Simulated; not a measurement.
```yaml
crystal:
  lattice:
    - [8.53040, 0.00000, 0.00000]
    - [0.00000, 7.38449, 0.00035]
    - [0.00000, 0.00033, 6.95386]
  atoms:
    - { symbol: Cd, position: [0.99898, 0.33358, 0.98792] }
    - { symbol: Cd, position: [0.50102, 0.33358, 0.98792] }
    - { symbol: Cd, position: [0.25000, 0.83324, 0.98858] }
    - { symbol: Cd, position: [0.75000, 0.83292, 0.00459] }
    - { symbol: Cd, position: [0.25000, 0.16919, 0.50801] }
    - { symbol: Cd, position: [0.75000, 0.15506, 0.50795] }
    - { symbol: Cd, position: [0.50742, 0.67120, 0.50828] }
    - { symbol: Cd, position: [0.99258, 0.67120, 0.50828] }
    - { symbol: Se, position: [0.99676, 0.33420, 0.37325] }
    - { symbol: Se, position: [0.50324, 0.33420, 0.37325] }
    - { symbol: Se, position: [0.25000, 0.83228, 0.37427] }
    - { symbol: S, position: [0.75000, 0.83243, 0.37568] }
    - { symbol: S, position: [0.25000, 0.16755, 0.87670] }
    - { symbol: S, position: [0.75000, 0.16240, 0.87745] }
    - { symbol: S, position: [0.50244, 0.66848, 0.87793] }
    - { symbol: S, position: [0.99756, 0.66848, 0.87793] }
```

The mixing enthalpy is taken against the end members in the wurtzite type, relaxed in the same cell and mesh.

Level of theory: PBE (plane waves to 420 eV, PAW). Spin–orbit coupling is left out; PBE gaps are too small against experiment. Its k-point mesh 3×4×4, Fermi–Dirac width 0.01 eV.

Task: Give the composition and order of this alloy cell, and its volume, bond lengths, mixing enthalpy and gap.

Result: A 16-atom cell of Cd(S,Se) started in the wurtzite structure, site fractions S 0.625, Se 0.375, short-range order -0.07 in the first shell of the mixed sites (0 is random, a negative value favours unlike neighbours), space group Pm at the end.
| Quantity | Value |
|---|---|
| volume per atom | 27.38 Å³ |
| Cd–S bonds | 2.580 Å on average, from 2.554 to 2.590 (20) |
| Cd–Se bonds | 2.664 Å on average, from 2.651 to 2.682 (12) |
| mixing enthalpy per site of the mixed sublattice | 12 meV |
| departure of the mean lattice parameter from Vegard's line | under 0.15 %, inside the noise of the relaxations |
| PBE gap over the mesh and listed points off it | 0.79 eV |
| gap bowing from this cell (PBE) | 0.5 eV |
